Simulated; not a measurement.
Step 5 of the relaxation of Al on the Si site + 1 H in alpha quartz, charge 0: positions (Å) and forces (eV/Å). These are PBE, PAW (plane waves to 420 eV) values and carry that method's errors. 2×2×2 Γ-centred k-points, no spin polarisation. The relaxation began from host sites, with small random moves. Other starts of this defect can end lower.

```
73
Lattice="10.0423 0.0000 0.0000 -5.0211 8.6968 0.0000 0.0000 0.0000 11.0190" Properties=species:S:1:pos:R:3:forces:R:3 pbc="T T T"
Al    -1.8226     2.2321     2.1781   -0.0893    0.5654    0.2666
Si     2.3948     0.0357     3.6670   -0.0112    0.0560   -0.0503
Si     1.4583     2.2786    -0.0744   -0.2449   -0.3144   -0.0883
O     -1.1711     3.4246     3.1279   -0.1004   -0.2987    0.0745
O      0.6121     1.5641     1.1281   -1.5790    0.3022    0.8640
O      1.4287     1.1475     4.3495   -0.0401    0.0939    0.0542
O      0.8357     3.6971     4.8658    0.0978    0.0023    0.0864
O      3.3430     0.7162     2.5261    0.0094   -0.0107   -0.0210
O      2.8703     2.6140     0.6399    0.0694    0.0730   -0.0544
Si    -1.1717     2.0491     7.3414    0.0001    0.0364   -0.0128
Si     2.4657    -0.0204     9.1253   -0.0969    0.0538    0.1266
Si     1.3237     2.2865     5.5064   -0.0716    0.0576   -0.0534
O     -1.0699     3.2084     8.4793   -0.0192   -0.0269    0.0187
O      0.2724     1.7888     6.6474   -0.0036   -0.0215    0.0048
O      1.5609     1.1421     9.7901    0.0586    0.2332   -0.1993
O      0.8480     3.6325    10.3010   -0.1445    0.0401    0.0950
O      3.4104     0.6562     7.9908    0.0856   -0.0434   -0.0703
O      2.7746     2.5387     6.1894    0.0502   -0.0479   -0.0304
Si    -3.7058     6.4461     1.8386   -0.0145    0.0454   -0.0147
Si    -0.1033     4.4263     3.7579   -0.1881   -0.0701   -0.1296
Si    -1.1924     6.6063    -0.0051    0.0487    0.0069   -0.0018
O     -3.5682     7.6019     2.9751    0.0520   -0.0704    0.0220
O     -2.2759     6.1678     1.1231   -0.0346    0.0246   -0.0064
O     -1.0251     5.5742     4.4273    0.1085    0.1986    0.0111
O     -1.6842     8.0876     4.8341    0.0057    0.0066    0.0308
O      0.8450     5.0296     2.5818    0.1070   -0.1222   -0.1412
O      0.2438     6.8670     0.7077    0.0117   -0.0119   -0.0046
Si    -3.7073     6.4275     7.3440    0.0434    0.0614    0.0047
Si    -0.1281     4.3218     9.1880    0.1457   -0.0130    0.0141
Si    -1.1772     6.7171     5.5512   -0.0853    0.0299   -0.0116
O     -3.5694     7.5937     8.4682   -0.0279   -0.0468    0.0294
O     -2.2546     6.1949     6.6581   -0.0009   -0.0146    0.0089
O     -1.0786     5.4219     9.9042   -0.0352   -0.0035    0.0305
O     -1.6344     7.9843    10.2743    0.0118   -0.0191   -0.0302
O      0.8051     5.0298     8.0567   -0.0442   -0.0033   -0.0166
O      0.2648     6.9593     6.2574    0.0430    0.0531    0.0788
Si     3.8610     2.0823     1.8171   -0.1112   -0.0466   -0.0130
Si     7.3627    -0.0829     3.7319    0.0594   -0.0776   -0.0273
Si     6.2933     2.2913    -0.0908    0.1094    0.0104    0.1207
O      3.9929     3.2373     2.9536    0.0263   -0.0264    0.0131
O      5.2827     1.7746     1.0934    0.2086   -0.0175    0.0611
O      6.4471     1.0903     4.4138    0.0176    0.0495   -0.1787
O      5.8908     3.6525     4.7814    0.0500    0.0042   -0.0292
O      8.2858     0.5905     2.5906    0.0591    0.1231   -0.1133
O      7.7106     2.6076     0.6119    0.1946   -0.0613   -0.0800
Si     3.8387     2.0764     7.3253   -0.0852   -0.0204    0.0290
Si     7.4195     0.0027     9.1728    0.0880   -0.0059   -0.0614
Si     6.3620     2.2847     5.5216   -0.0530   -0.0563    0.0583
O      3.8959     3.2539     8.4505   -0.0129    0.0290    0.0139
O      5.2948     1.8391     6.6560    0.0547    0.0835    0.0379
O      6.4403     1.1357     9.7980   -0.0765   -0.0634    0.0101
O      5.7833     3.6713    10.2611   -0.1292    0.0301    0.0639
O      8.3786     0.6654     8.0348   -0.0111   -0.0435   -0.0202
O      7.8096     2.5380     6.2045    0.0227   -0.0074    0.0098
Si     1.3035     6.3987     1.8496   -0.0281   -0.0113    0.0838
Si     4.9235     4.3542     3.6743   -0.0681    0.0216    0.0207
Si     3.8127     6.6485     0.0090    0.0355   -0.0280   -0.0581
O      1.3712     7.5308     3.0174   -0.0768    0.0202    0.1308
O      2.7498     6.1628     1.1426   -0.0122    0.0663    0.0299
O      3.9550     5.4336     4.4016    0.0129   -0.0152    0.0121
O      3.2972     7.9579     4.8658   -0.1300    0.0063    0.0315
O      5.8574     5.0580     2.5440    0.0276    0.0176   -0.0026
O      5.2557     6.9122     0.7111   -0.0231   -0.0736    0.0089
Si     1.3174     6.4083     7.3716   -0.0253    0.0296   -0.0382
Si     4.8416     4.3777     9.1506    0.0311   -0.0252   -0.0634
Si     3.8168     6.5842     5.5457    0.0255   -0.0022   -0.0232
O      1.4547     7.5648     8.5030    0.0692   -0.0507    0.0855
O      2.7548     6.0971     6.6759   -0.0026   -0.0484    0.0416
O      3.9109     5.4941     9.8762    0.0066    0.0632   -0.0003
O      3.3490     8.0418    10.3235   -0.1014    0.0495    0.0893
O      5.8191     5.0504     8.0332   -0.0207   -0.0014   -0.0100
O      5.2599     6.8944     6.2184    0.0105    0.0036   -0.0348
H     -0.3663     1.3950     1.1266    1.7438   -0.7268   -1.0819
```

The cell's energy here lies 1.87 eV above the relaxed end, reached after 17 steps.
